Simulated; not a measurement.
# Several settings converged on InP (F-43m, 2 atoms in the cell)

```yaml
crystal:
  lattice:
    - [0.00000, 2.92619, 2.92619]
    - [2.92619, 0.00000, 2.92619]
    - [2.92619, 2.92619, 0.00000]
  atoms:
    - { symbol: In, position: [0.00000, 0.00000, 0.00000] }
    - { symbol: P, position: [0.25000, 0.25000, 0.25000] }
```

Base method: LDA (PW92), default PAW files made with PBE (plane waves).

Base settings: basis.ecutwfc = 30.9 Ry; kpoints.mp_grid.grid = 7 7 7; hamiltonian.xc = lda; hamiltonian.pseudopotentials = {kind: paw} (the program's default PAW files); scf.occupations.method = fermi_dirac; scf.occupations.width = 0.0015 Ry.

The count of work is k-points × plane waves × bands × iterations; it is no time. Core times come from one kind of shared machine, to one figure; runs under 30 s give none.

**Zone-centre phonons against the mesh**

In this ladder: scf.occupations.method = fixed; scf.occupations.width = default; phonons.method = dfpt; phonons.dielectric = true; phonons.rigid_motions = translations.

Frequencies are those of the unrelaxed cell, without the LO-TO term of polar crystals.

Only quantities that move along the ladder and can be compared are tabulated.

```tsv
kpoints.mp_grid.grid	highest zone-centre frequency (cm⁻¹)	core time / last (rough)
3 3 3	302.7	–
4 4 4	300.2	–
5 5 5	299.2	–
6 6 6	298.8	–
8 8 8	298.6	0.1
9 9 9	298.6	0.1
12 12 12	298.5	0.3
14 14 14	298.5	0.4
18 18 18	298.5	1
```

Coarsest kpoints.mp_grid.grid that holds the highest zone-centre frequency within 2 cm⁻¹ of the last step, with all finer ones: 4 4 4; the step before is off by 4.2 cm⁻¹.

**The size of a vacancy's supercell**

On InP (F-43m, 4 atoms in the cell), and larger cells.

Steps: 2 x 1 x 1 supercell, one In atom taken out, nothing relaxed; 2 x 2 x 1 supercell, one In atom taken out, nothing relaxed; and so on, with the mesh thinned in proportion.

Only quantities that move along the ladder and can be compared are tabulated.

| atoms | energy of the cell with the vacancy less the whole one (holds the removed atom on the program's zero: only its change counts) (eV) | count of work / last | core time / last (rough) |
|---|---|---|---|
| 4 | 5461.548 | 0.070 | – |
| 8 | 5461.563 | 0.18 | – |
| 16 | 5461.532 | 0.15 | – |
| 24 | 5461.600 | 0.73 | 0.6 |
| 36 | 5461.645 | 1.4 | 0.9 |
| 54 | 5461.665 | 1.0 | 1 |

Smallest size that holds the energy of the cell with the vacancy less the whole one (holds the removed atom on the program's zero: only its change counts) within 0.05 eV of the last step, with all finer ones: 36; the step before is off by 0.064 eV.

On the base run: the starting cell has typed, rounded lattice constants, without a prior relaxation at this level. Its lattice was rescaled by up to half a per cent.

Keys are those of the program.
